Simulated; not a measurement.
Start from Ce in the fcc (Cu type) structure (space group Fm-3m, No. 225; relaxed with 0.1 eV smearing).

```xyz
1
Lattice="0.0000 2.2949 2.2949 2.2949 0.0000 2.2949 2.2949 2.2949 0.0000" Properties=species:S:1:pos:R:3 pbc="T T T"
Ce     0.0000     0.0000     0.0000
```

Cartesian axes are those of the cell as printed.

The values are results of PBEsol (plane waves to 420 eV, PAW, spin-orbit coupling left out), earlier PAW set, not measurements.

It is then changed as follows: tensile biaxial strain of 2.05 % in the plane normal to [001], as in epitaxy on a mismatched substrate; the out-of-plane cell vector and the atoms relax.

**Question.** Predict the new ratio −ε⊥/ε∥.

**Answer.** The ratio −ε⊥/ε∥ amounts to 0.83.

**Question.** What happens to the electronic free energy (with the smearing entropy at 0.1 eV, Fermi-Dirac) relative to the base?

**Answer.** The electronic free energy goes up by 4.7 meV/atom.

The 4f electrons are in the valence with no U and their state was not checked, so volumes and moments can be off. Whether these cells are dynamically stable was not tested. Seeded moments were not kept for the base. The final runs are not spin-polarised.

The program is a quantum-chemistry and plane-wave code.
